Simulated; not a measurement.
## LaNbO4, response to strain

The parent structure is LaNbO4 (space group C2/c, No. 15).

```xyz
12
Lattice="3.6236 -5.7111 0.0000 3.6236 5.7111 0.0000 -3.3310 0.0000 3.9362" Properties=species:S:1:pos:R:3 pbc="T T T"
La     1.1253    -1.4906     2.9522
La     2.7909     1.4906     0.9841
Nb     1.1253     4.5647     2.9522
Nb     2.7909    -4.5647     0.9841
O      4.5185    -0.3603     1.2100
O     -0.6023     0.3603     2.7262
O      1.0632    -0.3603     0.7581
O      2.8530     0.3603     3.1781
O     -0.2519     3.3744     3.3044
O      4.1681    -3.3744     0.6318
O      2.5025     3.3744     2.5999
O      1.4137    -3.3744     1.3363
```

Cartesian axes are those of the cell as printed.

Strains are applied to the cell and any free atomic positions relax; under biaxial strain the out-of-plane vector relaxes too; under stress the whole cell relaxes.

Method: Kohn–Sham DFT with the PBEsol functional, run with PAW and 420 eV plane waves, no spin-orbit coupling.

Notes on the quantities. energy relative to the base: free energy F; pressure: mean of the normal stresses, compression positive.

| case | gap character | energy relative to the base | band gap | pressure |
|---|---|---|---|---|
| base | indirect, Γ → Y | 0 meV/atom | 3.63 eV | 0.00 GPa |
| biaxial strain +4.03 %, plane normal [001], relaxed out of plane; the crystal turns into the tetragonal scheelite structure (I4_1/a, No. 88) | indirect, Γ–Y (50 % along) → k = (1/3, -1/3, 0.429) in the run's primitive reciprocal basis | – | 4.17 eV | -1.35 GPa |
| isotropic strain −1.39 % | indirect, Γ → Y | +10 meV/atom | 3.59 eV | ___ |
| uniaxial strain ε_yy = +4.62 % | indirect, Γ → Y | +14 meV/atom | 3.67 eV | ___ |
| uniaxial stress, 1 GPa tension along z | indirect, Γ → Y | +0.3 meV/atom | ___ | – |

**Question.** Complete the table.

**Answer.** 
- isotropic strain −1.39 %, pressure: 6.20 GPa
- uniaxial strain ε_yy = +4.62 %, pressure: -4.35 GPa
- uniaxial stress, 1 GPa tension along z, band gap: 3.60 eV

Beyond what the load breaks, stability against distortions was not tested.
